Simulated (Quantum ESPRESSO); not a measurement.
Worked example: self-consistent single point of Sb2C3N6 (R-3c, 22 atoms in the cell) in Quantum ESPRESSO.

Method: PBEsol-D3(BJ), GBRV 1.5 ultrasoft (PBESOL) pseudopotentials (plane waves; Quantum ESPRESSO).

```yaml
crystal:
  lattice:
    - [3.44010, 1.98615, 9.68383]
    - [-3.44010, 1.98615, 9.68383]
    - [0.00000, -3.97229, 9.68383]
  atoms:
    - { symbol: Sb, position: [0.83509, 0.83509, 0.83509] }
    - { symbol: Sb, position: [0.16491, 0.16491, 0.16491] }
    - { symbol: Sb, position: [0.66491, 0.66491, 0.66491] }
    - { symbol: Sb, position: [0.33509, 0.33509, 0.33509] }
    - { symbol: C, position: [0.99477, 0.50523, 0.25000] }
    - { symbol: C, position: [0.00523, 0.49477, 0.75000] }
    - { symbol: C, position: [0.25000, 0.99477, 0.50523] }
    - { symbol: C, position: [0.75000, 0.00523, 0.49477] }
    - { symbol: C, position: [0.50523, 0.25000, 0.99477] }
    - { symbol: C, position: [0.49477, 0.75000, 0.00523] }
    - { symbol: N, position: [0.97180, 0.48947, 0.16418] }
    - { symbol: N, position: [0.02820, 0.51053, 0.83582] }
    - { symbol: N, position: [0.16418, 0.97180, 0.48947] }
    - { symbol: N, position: [0.83582, 0.02820, 0.51053] }
    - { symbol: N, position: [0.48947, 0.16418, 0.97180] }
    - { symbol: N, position: [0.51053, 0.83582, 0.02820] }
    - { symbol: N, position: [0.33582, 0.01053, 0.52820] }
    - { symbol: N, position: [0.66418, 0.98947, 0.47180] }
    - { symbol: N, position: [0.01053, 0.52820, 0.33582] }
    - { symbol: N, position: [0.98947, 0.47180, 0.66418] }
    - { symbol: N, position: [0.52820, 0.33582, 0.01053] }
    - { symbol: N, position: [0.47180, 0.66418, 0.98947] }
```

Reference input (self-consistent single point, DFT, PBEsol, plane waves, GBRV 1.5 ultrasoft (PBESOL) pseudopotentials): ecutwfc = 40 Ry; ecutrho = 200 Ry; occupations = smearing; smearing = fermi-dirac; degauss = 0.000734986 Ry; potentials = {Sb: sb_pbesol_v1.4.uspp.F.UPF, C: c_pbesol_v1.2.uspp.F.UPF, N: n_pbesol_v1.2.uspp.F.UPF}; K_POINTS = automatic 4 4 4 0 0 0; conv_thr = 1e-11 Ry; mixing_beta = 0.4. This run's input differs from it in these lines:

```diff
@@ -18,2 +18,5 @@
     degauss = 0.000734986
+    vdw_corr = 'grimme-d3'
+    dftd3_version = 4
+    dftd3_threebody = .false.
 /
```

Output (repeated stretches shortened):

```
     Self-consistent Calculation

     iteration #  1     ecut=    40.00 Ry     beta= 0.40

     total energy              =   -1047.21483251 Ry
     estimated scf accuracy    <       4.16763662 Ry

     iteration #  2     ecut=    40.00 Ry     beta= 0.40

     total energy              =   -1048.03193286 Ry
     estimated scf accuracy    <       0.27387418 Ry

     iteration #  3     ecut=    40.00 Ry     beta= 0.40

     total energy              =   -1048.04769321 Ry
     estimated scf accuracy    <       0.05893431 Ry

   [... 8 blocks of this kind left out ...]

     iteration # 12     ecut=    40.00 Ry     beta= 0.40

     total energy              =   -1048.04851483 Ry
     estimated scf accuracy    <          3.1E-11 Ry

     iteration # 13     ecut=    40.00 Ry     beta= 0.40
     End of self-consistent calculation

     the Fermi energy is     5.0569 ev

!    total energy              =   -1048.04851483 Ry
     estimated scf accuracy    <          2.8E-12 Ry
     smearing contrib. (-TS)   =      -0.00000000 Ry
     internal energy E=F+TS    =   -1048.04851483 Ry

     DFT-D3 Dispersion         =      -0.17889524 Ry

     convergence has been achieved in  13 iterations

     Forces acting on atoms (cartesian axes, Ry/au):

     atom    1 type  1   force =     0.00000000    0.00000000   -0.00663857
     atom    2 type  1   force =     0.00000000   -0.00000000    0.00663857
     atom    3 type  1   force =    -0.00000000   -0.00000000    0.00663857
     atom    4 type  1   force =     0.00000000    0.00000000   -0.00663857
     atom    5 type  2   force =     0.00222615    0.00000000    0.00000000
   [... lines left out ...]

     Total force =     0.023360     Total SCF correction =     0.000004

          total   stress  (Ry/bohr**3)                   (kbar)     P=      -27.27
  -0.00016751   0.00000000   0.00000000          -24.64        0.00        0.00
   0.00000000  -0.00016751  -0.00000000            0.00      -24.64       -0.00
  -0.00000000  -0.00000000  -0.00022121           -0.00       -0.00      -32.54

   JOB DONE.
```

The run converged in 13 iterations. Against the reference run the pressure goes from -1.99 to -2.73 GPa, the largest force goes from 0.164 to 0.171 eV/Å and the gap on the mesh stays at 2.004 eV.

The starting cell comes from a database of computed structures (which also holds hypothetical and non-ambient phases and stackings), without a prior relaxation at this level. Spin-orbit coupling is off.

Cost on one core of a shared machine: roughly 10 min.
